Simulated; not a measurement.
A structure of (SiC)1/(GaN)13 zinc blende (110) superlattice on GaN (GaN held in this type, which need not be the stable form) off equilibrium:

```yaml
crystal:
  lattice:
    - [3.21633, 0.00000, 0.00000]
    - [0.00000, 4.54853, 0.00000]
    - [0.00000, 0.00000, 22.41218]
  atoms:
    - { symbol: Si, position: [0.00000, 0.00000, 0.00000] }
    - { symbol: C, position: [0.50000, 0.25000, 0.00000] }
    - { symbol: Ga, position: [0.50000, 0.50000, 0.06948] }
    - { symbol: N, position: [0.00000, 0.75000, 0.06948] }
    - { symbol: Ga, position: [0.00000, 0.00000, 0.14123] }
    - { symbol: N, position: [0.50000, 0.25000, 0.14123] }
    - { symbol: Ga, position: [0.50000, 0.50000, 0.21298] }
    - { symbol: N, position: [0.00000, 0.75000, 0.21298] }
    - { symbol: Ga, position: [0.00000, 0.00000, 0.28474] }
    - { symbol: N, position: [0.50000, 0.25000, 0.28474] }
    - { symbol: Ga, position: [0.50000, 0.50000, 0.35649] }
    - { symbol: N, position: [0.00000, 0.75000, 0.35649] }
    - { symbol: Ga, position: [0.00000, 0.00000, 0.42825] }
    - { symbol: N, position: [0.50000, 0.25000, 0.42825] }
    - { symbol: Ga, position: [0.50000, 0.50000, 0.50000] }
    - { symbol: N, position: [0.00000, 0.75000, 0.50000] }
    - { symbol: Ga, position: [0.00000, 0.00000, 0.57175] }
    - { symbol: N, position: [0.50000, 0.25000, 0.57175] }
    - { symbol: Ga, position: [0.50000, 0.50000, 0.64351] }
    - { symbol: N, position: [0.00000, 0.75000, 0.64351] }
    - { symbol: Ga, position: [0.00000, 0.00000, 0.71526] }
    - { symbol: N, position: [0.50000, 0.25000, 0.71526] }
    - { symbol: Ga, position: [0.50000, 0.50000, 0.78702] }
    - { symbol: N, position: [0.00000, 0.75000, 0.78702] }
    - { symbol: Ga, position: [0.00000, 0.00000, 0.85877] }
    - { symbol: N, position: [0.50000, 0.25000, 0.85877] }
    - { symbol: Ga, position: [0.50000, 0.50000, 0.93052] }
    - { symbol: N, position: [0.00000, 0.75000, 0.93052] }
```

The numbers are results of PBE (plane waves to 420 eV, PAW), not measurements. Spin–orbit coupling is left out. Its k-point mesh 7×5×1, Fermi–Dirac width 0.01 eV.

What forces act on the atoms (eV/Å, in the order given), and what is the pressure?


```csv
atom,Fx,Fy,Fz
Si1,0.000,0.108,0.000
C2,0.000,-3.348,0.000
Ga3,0.000,-0.138,0.499
N4,0.000,1.399,-1.304
Ga5,0.000,0.295,0.153
N6,0.000,0.141,0.365
Ga7,0.000,-0.113,-0.008
N8,0.000,0.005,-0.102
Ga9,0.000,0.038,0.014
N10,0.000,0.004,0.038
Ga11,0.000,-0.014,0.000
N12,0.000,-0.001,-0.014
Ga13,0.000,0.006,0.002
N14,0.000,0.001,0.004
Ga15,0.000,-0.004,0.000
N16,0.000,0.000,0.000
Ga17,0.000,0.006,-0.002
N18,0.000,0.001,-0.004
Ga19,0.000,-0.014,0.000
N20,0.000,-0.001,0.014
Ga21,0.000,0.038,-0.014
N22,0.000,0.004,-0.038
Ga23,0.000,-0.113,0.008
N24,0.000,0.005,0.102
Ga25,0.000,0.295,-0.153
N26,0.000,0.141,-0.365
Ga27,0.000,-0.138,-0.499
N28,0.000,1.399,1.304
```

Pressure: -0.77 GPa.
